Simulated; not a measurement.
Input for (MgSe)7/(KF)1 rock salt (110) superlattice on KF:

Input:
```yaml
crystal:
  lattice:
    - [3.8325188, 0.0, 0.0]
    - [0.0, 5.42, 0.0]
    - [0.0, 0.0, 15.7087307]
  atoms:
    - { symbol: Mg, position: [0.0, 0.0, 0.0] }
    - { symbol: Se, position: [0.0, 0.5, 0.0] }
    - { symbol: Mg, position: [0.5, 0.5, 0.1254304] }
    - { symbol: Se, position: [0.5, 0.0, 0.1254304] }
    - { symbol: Mg, position: [0.0, 0.0, 0.2508609] }
    - { symbol: Se, position: [0.0, 0.5, 0.2508609] }
    - { symbol: Mg, position: [0.5, 0.5, 0.3762913] }
    - { symbol: Se, position: [0.5, 0.0, 0.3762913] }
    - { symbol: Mg, position: [0.0, 0.0, 0.5017218] }
    - { symbol: Se, position: [0.0, 0.5, 0.5017218] }
    - { symbol: Mg, position: [0.5, 0.5, 0.6271522] }
    - { symbol: Se, position: [0.5, 0.0, 0.6271522] }
    - { symbol: Mg, position: [0.0, 0.0, 0.7525827] }
    - { symbol: Se, position: [0.0, 0.5, 0.7525827] }
    - { symbol: K, position: [0.5, 0.5, 0.8762913] }
    - { symbol: F, position: [0.5, 0.0, 0.8762913] }
basis:
  ecutwfc: 420
  ecutrho_ratio: 4
  xc_grid: 2
kpoints:
  mp_grid: { grid: [6, 5, 2] }
hamiltonian:
  xc: pbe
  dispersion: none
  pseudopotentials: { kind: paw }
scf:
  n_extra_bands: 16
  occupations: { method: fermi_dirac, width: 0.01 }
output:
  forces: true
  stress: true
  eigenstates:
    kpoints:
      - [0, 0, 0]
      - [0, 0, 0.5]
      - [0.5, 0.5, 0]
      - [0.5, 0, 0]
      - [0, 0.5, 0]
    e_range: [-4.0, 6.0]
    localisation: true
relax:
  f_tol: 0.02
  max_steps: 60
  cell: { fix: [a, b, angles], stress_tol: 0.08 }
```

Calculation: PBE (plane waves to 420 eV, PAW). Spin–orbit coupling is left out. Its k-point mesh 6×5×2, Fermi–Dirac width 0.01 eV.

### Question
What does the end of the output print (band table and long remarks left out, numbers rounded to eight decimals)?

### Answer
```
SCF converged after 8 iterations
Free energy (F): -54114.676764 eV
Harris-Foulkes:  -54114.676764 eV  (|F-HF|=1.46e-11)
Internal energy: -54114.676764 eV  (E = F + TS)
E sigma→0 (E₀):  -54114.676764 eV
Fermi energy:    7.594532 eV
--- Per-component energies (eV) ---
  E_band       = -5169.211894
  E_kinetic    = 1837.457184
  E_local      = -31294.335479  (includes V_loc(G=0)·N_el)
  E_nonlocal   = -3424.121842
  E_hartree    = 13849.317771
  E_xc         = -1158.065259
  E_vxc        = -1230.596819  (∫ρ·V_xc dr)
  E_paw        = -16406.675460  (= ΣΔE_a)
  E_vpaw       = 1243.751142  (= ΣTr[D̂ρ^β])
  E_aug_tail   = -0.002180  (compensation charges beyond the density's cutoff)
  E_ewald      = -17518.251498
  E_smearing   = 0.000000  (= −TS)
  E_closure    = 0.000000  (closes the sum)
  Σ components = -54114.676764   (vs F -54114.676764, Δ=0.00e0)
--- Forces (eV/Å), atoms counted from 1 ---
  atom   1  Mg     0.00000000     0.00000000    -0.00026147
  atom   2  Se     0.00000000     0.00000000    -0.00043770
  atom   3  Mg     0.00000000     0.00000000     0.00009991
  atom   4  Se     0.00000000     0.00000000     0.00121429
  atom   5  Mg     0.00000000     0.00000000    -0.00160413
  atom   6  Se     0.00000000     0.00000000    -0.00015856
  atom   7  Mg     0.00000000     0.00000000     0.00000000
  atom   8  Se     0.00000000     0.00000000     0.00000000
  atom   9  Mg     0.00000000     0.00000000     0.00160413
  atom  10  Se     0.00000000     0.00000000     0.00015856
  atom  11  Mg     0.00000000     0.00000000    -0.00009991
  atom  12  Se     0.00000000     0.00000000    -0.00121429
  atom  13  Mg     0.00000000     0.00000000     0.00026147
  atom  14  Se     0.00000000     0.00000000     0.00043770
  atom  15  K      0.00000000     0.00000000     0.00000000
  atom  16  F     0.00000000     0.00000000     0.00000000
  max |Σ_I F_I| component: 2.17e-19 eV/Å
--- Stress (GPa, compression-positive) ---
        3.101210       0.000000       0.000000
        0.000000       0.094566       0.000000
        0.000000       0.000000       0.044394
  P = ⅓ Tr σ = 1.0801 GPa (10.801 kbar)
--- Relaxed structure (6 steps of the walk, 6 accepted, 1 SCFs on fresh bases) ---
  F+E_penalty+E_count = -54114.67676395 eV   max|allowed force component| = 1.604e-3 eV/Å   (the final SCF, on the basis selected at the relaxed cell)
  cell:  # Å, volume = 338.8855 Å³
    - [3.8325188, 0.0, 0.0]
    - [0.0, 5.42, 0.0]
    - [0.0, 0.0, 16.31433644]
  atoms:
    - { symbol: Mg, position: [0.0, 0.0, 0.01598247] }
    - { symbol: Se, position: [0.0, 0.5, 0.02272978] }
    - { symbol: Mg, position: [0.5, 0.5, 0.13455745] }
    - { symbol: Se, position: [0.5, 0.0, 0.13178557] }
    - { symbol: Mg, position: [0.0, 0.0, 0.25587161] }
    - { symbol: Se, position: [0.0, 0.5, 0.25707978] }
    - { symbol: Mg, position: [0.5, 0.5, 0.37629133] }
    - { symbol: Se, position: [0.5, 0.0, 0.37629133] }
    - { symbol: Mg, position: [0.0, 0.0, 0.49671104] }
    - { symbol: Se, position: [0.0, 0.5, 0.49550287] }
    - { symbol: Mg, position: [0.5, 0.5, 0.61802520] }
    - { symbol: Se, position: [0.5, 0.0, 0.62079708] }
    - { symbol: Mg, position: [0.0, 0.0, 0.73660018] }
    - { symbol: Se, position: [0.0, 0.5, 0.72985287] }
    - { symbol: K, position: [0.5, 0.5, 0.87629133] }
    - { symbol: F, position: [0.5, 0.0, 0.87629133] }
```

Cost: roughly 7 core-minutes.
